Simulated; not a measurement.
## Quartz-high SiO2 (high-temperature phase)

All values below come from PBE (plane waves, PAW).

Numerical settings: plane-wave cutoff 520 eV, scalar-relativistic PAW data made under PBE.

Cell (relaxed at this level):

```
O2Si
1.0
    2.55270    -4.42140     0.00000
    2.55270     4.42140     0.00000
    0.00000     0.00000     5.58563
Si O
3 6
Direct
  0.50000   0.50000   0.33333
  0.50000   0.00000   0.00000
  0.00000   0.50000   0.66667
  0.20802   0.79198   0.83333
  0.20802   0.41604   0.50000
  0.58396   0.79198   0.16667
  0.79198   0.20802   0.83333
  0.79198   0.58396   0.50000
  0.41604   0.20802   0.16667
```

equilibrium volume per atom: 14.01 Å³/atom
equilibrium lattice constant a: 5.105 Å
lattice parameter c: 5.586 Å

Note: symmetry holds this phase in the static calculation, where it need not be a minimum; held by symmetry at 0 K, a high-temperature phase can be a saddle point; the volume lies 6 % above that of the published cell; the bulk modulus comes from volumes at which shape and atoms were relaxed.
